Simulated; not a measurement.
C: pressure 5 GPa

The parent structure is C in the diamond structure (space group Fd-3m, No. 227; a = 3.560 Å).

Perturbation: a hydrostatic pressure of 5 GPa.

Calculations: r2SCAN/PAW, spin-orbit coupling left out. k-mesh 16×16×16 (Γ-centred); smearing 0.05 eV (Fermi–Dirac).

| quantity | base | changed | shift |
|---|---|---|---|
| volume per atom | 5.64 Å³ | 5.58 Å³ | -0.06 Å³ |
| density | 3.54 g/cm³ | 3.57 g/cm³ | +0.039 g/cm³ |
| lattice parameter a | 3.560 Å | 3.547 Å | -0.013 Å |
| shortest interatomic distance | 1.542 Å | 1.536 Å | -0.006 Å |
| enthalpy H = E + PV relative to the base's energy | – | +0.18 eV/atom | – |
| band gap | 4.36 eV | 4.39 eV | +0.03 eV |
| gap character | indirect, Γ → Γ–X (71 % along) | indirect, Γ → Γ–X (71 % along) | – |
| smallest direct gap | 5.90 eV | 5.93 eV | +0.03 eV |
| width of the top valence band | 8.75 eV | 8.84 eV | +0.097 eV |

Load acts through the strain it causes; cell and atoms are relaxed under it. Stability against distortions was not tested. No other phases were tried under pressure.
